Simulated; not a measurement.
# Rb with two functionals

The parent structure is Rb in the bcc (W type) structure (space group Im-3m, No. 229; a = 5.671 Å).

(Cell as relaxed with PBE.)

Levels (PAW): PBE (420 eV, no spin-orbit coupling); PBEsol (420 eV, no spin-orbit coupling).

Each level relaxes its own structure.

| quantity | PBE | PBEsol |
|---|---|---|
| volume per atom | 91.19 Å³ | [?] |
| lattice parameter a | 567.1 pm | [?] |
| band gap | zero | [?] |

Predict the PBEsol column.


- volume per atom, PBEsol: 86.64 Å³
- lattice parameter a, PBEsol: 557.5 pm
- band gap, PBEsol: zero

PBE's volume per atom lies 4.55 Å³ above PBEsol's (5.3 %); PBE's lattice parameter a lies 9.6 pm above PBEsol's (1.7 %); the two agree on the band gap. Neither level is exact; PBEsol is the comparison here, not a measurement.

No phonon test of stability was made. All final runs are without spin polarisation.
